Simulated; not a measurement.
The parent structure is CrO$_{2}$ in the rutile structure (space group P4_2/mnm, No. 136; a = 4.3924 Å, c = 2.8875 Å; ferromagnetic).

All numbers come from PBEsol/PAW, scalar-relativistic without spin-orbit coupling.

Base values:

```
Property                         Value
-----------------------------  -------
Band gap                          zero
Shortest interatomic distance  1.884 Å
```

One thing is altered: the non-magnetic state is imposed and the cell is relaxed again.

Problem. What happens to the band gap?

Solution. The band gap remains zero.

Problem. Estimate the effect on the shortest interatomic distance.

Solution. The shortest interatomic distance decreases by 0.032 Å to 1.852 Å.

Problem. What does the calculation give for the energy relative to the base after the change?

Solution. The energy goes up by 0.10 eV/atom (to 0.01 eV only: unlike meshes or grids).

The magnetic state is the one reached from the starting moments; the real material's order can differ, and small cells can't hold many antiferromagnetic ones. Stability against distortions was not tested. No Hubbard U is applied, and correlation can decide whether such a compound is a metal. The base started in Pnnm and relaxed to P4_2/mnm at this level. Spin-polarised in the final run: base; the other runs are not.
